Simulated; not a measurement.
Substrate model: Si(100) surface of dimers buckled in the p(2x2) pattern, one row of 4 dimers, 5 layers, bottom layer H-capped and fixed; cell 7.7 x 15.3 Å; about 6 Å thick over the host's atoms, 24 atoms held; the lower dihydride is canted and the layers over it are shifted sideways by a few tenths of an Å, alike in all states. Method: PBE-D3(BJ) (plane waves to 420 eV, PAW). k mesh 2 x 1 x 1. The slab states were run without spin polarisation. No spin-orbit coupling. A thicker slab, a larger cell or a denser mesh can move such energies by a tenth of an eV or more. No zero-point or entropy terms are included. Each state was relaxed from one prepared geometry.

One SnCl4 a cell is brought to Si(100) with buckled dimers. Relaxed result near the molecule:

```
atom    x (Å)  y (Å)   z (Å)
------  -----  -----  ------
Si(1)   1.774  4.416   7.396
Si(2)   3.866  0.706   7.493
Si(3)   4.150  4.436   7.489
Si(28)  1.711  8.322   7.588
Si(30)  4.120  8.309   7.567
Sn(a0)  4.177  3.905  10.103
Cl(a1)  4.788  8.086   9.546
Cl(a2)  4.694  1.273   9.543
Cl(a3)  1.430  4.274   9.610
Cl(a4)  0.996  8.279   9.550
```

What is the energy change on arrival against the free SnCl4 and the slab before, and how much of it is dispersion?

-5.32 eV (negative: bound); the D3 term gives -0.61 eV of it. Bonds to the surface: Si(1)-Cl(a3) 2.25 Å, Si(2)-Cl(a2) 2.28 Å, Si(3)-Sn(a0) 2.67 Å, Si(28)-Cl(a4) 2.09 Å, Si(30)-Cl(a1) 2.10 Å. A bond of the molecule or of the site has already stretched, broken or formed on arrival.
